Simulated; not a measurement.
Take MgO in the rock salt structure (space group Fm-3m, No. 225; a = 4.254 Å) as the base. Axes: x, y, z lie along the cube axes.

Computed with Kohn–Sham DFT with the PBE functional, run with PAW and 420 eV plane waves, spin-orbit coupling left out, earlier PAW set.

Strains are applied to the cell and any free atomic positions relax; under biaxial strain the out-of-plane vector relaxes too.

One change was made to it. Results:

The band gap increases by 1.08 eV to 5.54 eV; the pressure goes from zero to 19.99 GPa; the energy goes up by 56 meV/atom.

Question: What was done to the base?
A) strain tensor (xx, yy, zz, yz, xz, xy) = (+1.92, −0.53, −0.61, −0.69, +0.42, +1.27) %
B) biaxial strain −1.33 %, plane normal [001], relaxed out of plane
C) biaxial strain +1.16 %, plane normal [110], relaxed out of plane
D) tensor shear ε_xz = +1.38 %
E) isotropic strain −3.52 %

Answer: E, isotropic strain −3.52 %. For comparison, the band gap in the other runs: strain tensor (xx, yy, zz, yz, xz, xy) = (+1.92, −0.53, −0.61, −0.69, +0.42, +1.27) % gives 4.26 eV; tensor shear ε_xz = +1.38 % gives 4.35 eV; biaxial strain −1.33 %, plane normal [001], relaxed out of plane gives 4.59 eV; biaxial strain +1.16 %, plane normal [110], relaxed out of plane gives 4.23 eV.

A biaxial case was relaxed in a doubled cell and then solved in the primitive one. Stability against distortions was not tested.
